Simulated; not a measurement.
Functionals compared on NH2 on the 1x1 (100) surface of monoclinic HfO2 (cut with top plane 2 O), one in a 1x1 cell, started at the site 'hollow O-O-O', in the program (plane waves, PAW). The structure was relaxed with PBE; the other rows are single points on it, each with its references at the same level. Cutoff 420 eV (500 eV for r2SCAN). The points keep PBE's geometry, so the relaxation of a polaron and the settling of charge on one site are left out.

Host crystal: monoclinic HfO2, with a band gap (PBE, scalar-relativistic without spin-orbit coupling).

Slab: 27 atoms, 9.3 Å thick at the start under the adsorbate (thin: gaps and levels are the slab's own); k 4x4x1, smearing 0.01 eV, dipole-corrected; 12 atoms held, the rest relaxed; no symmetry held; spin-polarised, ending with about 1.0 μB a cell; orders that need a larger cell were not tried, no spin-orbit, no U, no dispersion correction. At the end it is bonded to Hf. In PBE it is, or lies within 0.03 eV of, the lowest of the starts that converged. These notes are the PBE run's. RPBE: The program's check for a lower electronic state was not made. r2SCAN: The program's check for a lower electronic state was not made. Adsorption energies are against NH3(g) − ½ H2(g). A negative adsorption energy means that the adsorbate is more stable on the surface than in its reference.

```tsv
functional	adsorption energy (eV)	gap of the slab on its k-mesh (eV)	highest filled level below the top vacuum level (eV)	magnetic moment of the cell (μB)	rough cost of the single point
PBE	1.22	0.19	5.63	1.00	–
RPBE	1.37	0.21	5.49	1.00	around 6 core-minutes (rough)
r2SCAN	?	?	?	1.00	very roughly 9 core-minutes
```

Q: Complete the blanks.

A: 
- r2SCAN, adsorption energy (eV): 0.94
- r2SCAN, gap of the slab on its k-mesh (eV): 0.76
- r2SCAN, highest filled level below the top vacuum level (eV): 5.62

The program is a code for electronic structure.
